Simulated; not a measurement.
CsSnI3, response to strain

Start from CsSnI₃ in the cubic perovskite structure (space group Pm-3m, No. 221; a = 6.271 Å). Axes: x, y, z lie along the cube axes.

Strains are applied to the cell and any free atomic positions relax; under biaxial strain the out-of-plane vector relaxes too.

Calculations: unnamed code, PBE, PAW, cutoff 420 eV, without spin-orbit coupling, earlier PAW set.

Candidates:
(a) uniaxial strain ε_xx = +5.48 %
(b) biaxial strain +1.51 %, plane normal [001], relaxed out of plane
(c) tensor shear ε_xy = −1.29 %

For the base:

The band gap is 0.45 eV.

### Question
Order them by band gap, highest first.

### Answer
(b) biaxial strain +1.51 %, plane normal [001], relaxed out of plane (0.53 eV), (a) uniaxial strain ε_xx = +5.48 % (0.45 eV), (c) tensor shear ε_xy = −1.29 % (0.43 eV)

Spin-orbit coupling, missing from the scalar runs, can matter with I. Whether these cells are dynamically stable was not tested. Many cubic perovskites are stable only at high temperature; tilts and polar distortions were not tested.
